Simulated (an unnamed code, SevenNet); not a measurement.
For CdI2 (P3m1, No. 156; start mp-570437; another space group than a measured phase of this formula), the machine-learned potential SevenNet-0 (trained on PBE and PBE+U data) gives:

```
Quantity                Value
-------------------  --------
lattice parameter a   4.337 Å
lattice parameter c  23.377 Å
```

**Question.** What does PBE-D3(BJ) (unnamed code, PAW) give for the same quantities?

**Answer.** 
- lattice constant a: 4.242 Å (shrinks by 2.2 %)
- lattice parameter c: 20.475 Å (falls by 12 %)

Changes are worked out from the printed values.

Unless a cell is named, each level is at its own relaxed cell (SevenNet-0 42.31, PBE-D3(BJ) 35.45 Å³/atom).

Caveats: the relaxation could not lower the start's symmetry, so the cell can be a saddle point above a distorted one (SevenNet-0, PBE-D3(BJ)). The unnamed code's density-functional and Hartree–Fock values are scalar-relativistic unless marked +SOC, with PAW data made under PBE.

A start named mp-… is a Materials Project structure, which can be a computed phase never made.
